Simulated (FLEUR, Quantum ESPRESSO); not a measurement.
A FLEUR input for a self-consistent single point of a (001) slab of TiAl (cut from a parent of space group no. 123; 4 atoms in the cell) (DFT, PBE, all-electron FLAPW (FLEUR, film geometry), scalar-relativistic valence):

Input of the input generator:

```
AlTi
&input film=t /
5.4066236056 0.0000000000 0.0000000000
0.0000000000 5.4066236056 0.0000000000
0.0000000000 0.0000000000 20.5265459040 17.5265459040
1.0
1.0 1.0 1.0

4
22 0.5000000000 0.5000000000 -5.7632729520
22 0.5000000000 0.5000000000 1.9210909840
13 0.0000000000 0.0000000000 -1.9210909840
13 0.0000000000 0.0000000000 5.7632729520

&comp jspins=1 /
&kpt div1=8 div2=8 div3=1 gamma=t /
&end /
```

```xml
<?xml version="1.0" encoding="UTF-8" standalone="no"?>
<fleurInput fleurInputVersion="0.39">
   <comment>
      AlTi                                                                                                
   </comment>
   <calculationSetup>
      <cutoffs Kmax="4.1" Gmax="14.3" GmaxXC="14.3" numbands="0"/>
      <scfLoop itmax="80" minDistance="0.00001" maxIterBroyd="99" imix="Anderson" alpha="0.05" precondParam="0.8" spinf="2.0"/>
      <coreElectrons ctail="T" frcor="F" kcrel="0" coretail_lmax="0"/>
      <xcFunctional name="pbe" relativisticCorrections="F"/>
      <magnetism jspins="1"/>
      <soc l_soc="F" theta="0.0" phi="0.0" spav="F"/>
      <expertModes spex="0" secvar="F"/>
      <geometryOptimization l_f="T" forcealpha="1.0" forcemix="BFGS" epsdisp="0.00001" epsforce="0.00001"/>
      <ldaU l_linMix="F" mixParam="0.05" spinf="1.0"/>
   </calculationSetup>
   <cell>
      <bzIntegration valenceElectrons="30.0" mode="hist" fermiSmearingEnergy="0.00183747">
         <kPointListSelection listName="default-1"/>
         <!-- k-points included here -->
         <xi:include xmlns:xi="http://www.w3.org/2001/XInclude" href="kpts.xml"> </xi:include>
      </bzIntegration>
      <!-- symmetry operations included here -->
      <xi:include xmlns:xi="http://www.w3.org/2001/XInclude" href="sym.xml"> </xi:include>
      <filmLattice scale="1.0" dVac="18.8700" dTilda="21.3700">
         <bravaisMatrixFilm>
            <row-1>    5.4066236056000001     0.0000000000000000</row-1>
            <row-2>    0.0000000000000000     5.4066236056000001</row-2>
         </bravaisMatrixFilm>
         <vacuumEnergyParameters vacuum="1" spinUp="-.25" spinDown="-.25"/>
         <vacuumEnergyParameters vacuum="2" spinUp="-.25" spinDown="-.25"/>
      </filmLattice>
   </cell>
   <atomSpecies>
      <species name="Titanium (Ti)" element="Ti" atomicNumber="22">
         <mtSphere radius="2.41" gridPoints="849" logIncrement="0.014"/>
         <atomicCutoffs lmax="10" lnonsphr="8"/>
         <electronConfig flipSpins="F">
            <coreConfig>(1s1/2) (2s1/2) (2p1/2) (2p3/2)</coreConfig>
            <valenceConfig>(3s1/2) (3p1/2) (3p3/2) (4s1/2) (3d3/2) (3d5/2)</valenceConfig>
            <stateOccupation state="(3d3/2)" spinUp="0.4" spinDown="0.4"/>
            <stateOccupation state="(3d5/2)" spinUp="0.6" spinDown="0.6"/>
         </electronConfig>
         <energyParameters s="4" p="4" d="3" f="4"/>
         <lo type="SCLO" l="0" n="3" eDeriv="0"/>
         <lo type="SCLO" l="1" n="3" eDeriv="0"/>
      </species>
      <species name="Aluminum (Al)" element="Al" atomicNumber="13">
         <mtSphere radius="2.41" gridPoints="849" logIncrement="0.014"/>
         <atomicCutoffs lmax="10" lnonsphr="8"/>
         <electronConfig flipSpins="F">
            <coreConfig>(1s1/2) (2s1/2) (2p1/2) (2p3/2)</coreConfig>
            <valenceConfig>(3s1/2) (3p1/2) (3p3/2)</valenceConfig>
            <stateOccupation state="(3p1/2)" spinUp="0.1666666666667" spinDown="0.1666666666667"/>
            <stateOccupation state="(3p3/2)" spinUp="0.3333333333333" spinDown="0.3333333333333"/>
         </electronConfig>
         <energyParameters s="3" p="3" d="3" f="4"/>
      </species>
   </atomSpecies>
   <atomGroups>
      <atomGroup species="Titanium (Ti)">
         <filmPos label="                   1">1.000/2.000 1.000/2.000 -5.7632729520</filmPos>
         <force calculate="T" relaxXYZ="TTT"/>
      </atomGroup>
      <atomGroup species="Titanium (Ti)">
         <filmPos label="                   2">1.000/2.000 1.000/2.000 1.9210909840</filmPos>
         <force calculate="T" relaxXYZ="TTT"/>
      </atomGroup>
      <atomGroup species="Aluminum (Al)">
         <filmPos label="                   3">.0000000000 .0000000000 -1.9210909840</filmPos>
         <force calculate="T" relaxXYZ="TTT"/>
      </atomGroup>
      <atomGroup species="Aluminum (Al)">
         <filmPos label="                   4">.0000000000 .0000000000 5.7632729520</filmPos>
         <force calculate="T" relaxXYZ="TTT"/>
      </atomGroup>
   </atomGroups>
   <output dos="F" band="F" slice="F">
      <checks vchk="F" cdinf="F"/>
      <bandDOS minEnergy="-.5*Htr" maxEnergy="0.5*Htr" sigma="0.015" storeEVData="T"/>
      <vacuumDOS vacdos="F" integ="F" star="F" nstars="0" locx1="0.0" locy1="0.0" locx2="0.0" locy2="0.0" nstm="0" tworkf="0.0"/>
      <unfoldingBand unfoldBand="F" supercellX="1" supercellY="1" supercellZ="1"/>
      <plotting iplot="0" polar="F">
         <plot TwoD="T" vec1="  1.0  0.0  0.0" vec2="  0.0  1.0  0.0" vec3="  0.0  0.0  1.0" zero="  0.0  0.0 -0.5" file="plot"/>
      </plotting>
      <chargeDensitySlicing numkpt="0" minEigenval="0.0" maxEigenval="0.0" nnne="0" pallst="F"/>
      <specialOutput eonly="F"/>
      <magneticCircularDichroism mcd="F" energyLo="-10.0" energyUp="0.0"/>
   </output>
  <!-- We include the file relax.xml here to enable relaxations (see documentation) -->
  <xi:include xmlns:xi="http://www.w3.org/2001/XInclude" href="relax.xml"> <xi:fallback/> </xi:include>
</fleurInput>
```

**Question.** Translate this input to Quantum ESPRESSO.

**Answer.** One input that does it (others would too):

```fortran
&control
    calculation = 'scf',
    prefix = 'run',
    outdir = './tmp/',
    pseudo_dir = './',
    tprnfor = .true.,
    tstress = .true.,
/
&system
    ibrav = 0,
    nat = 4,
    ntyp = 2,
    ecutwfc = 85,
    occupations = 'smearing',
    smearing = 'fd',
    degauss = 0.0036749,
/
&electrons
    conv_thr = 1.0d-10,
    mixing_beta = 0.3,
/
ATOMIC_SPECIES
Ti    47.8670  Ti.upf
Al    26.9815  Al.upf
ATOMIC_POSITIONS crystal
Ti    0.500000000    0.500000000    0.348266000
Ti    0.500000000    0.500000000    0.550578000
Al    0.000000000    0.000000000    0.449422000
Al    0.000000000    0.000000000    0.651734000
K_POINTS automatic
8 8 1  0 0 0
CELL_PARAMETERS angstrom
   2.861062000     0.000000000     0.000000000
   0.000000000     2.861062000     0.000000000
   0.000000000     0.000000000    20.099600000
```

Basis settings and potentials, where a program has them, do not carry over. This input uses DFT, PBE, plane waves, PseudoDojo standard norm-conserving (PBE) pseudopotentials.

The starting cell comes from a database of computed structures (which also holds hypothetical and non-ambient phases and stackings), without a prior relaxation at this level. The slab is cut from that crystal, and its faces are unrelaxed. Its lattice was rescaled in the plane by a random factor within 2.5 % of one.
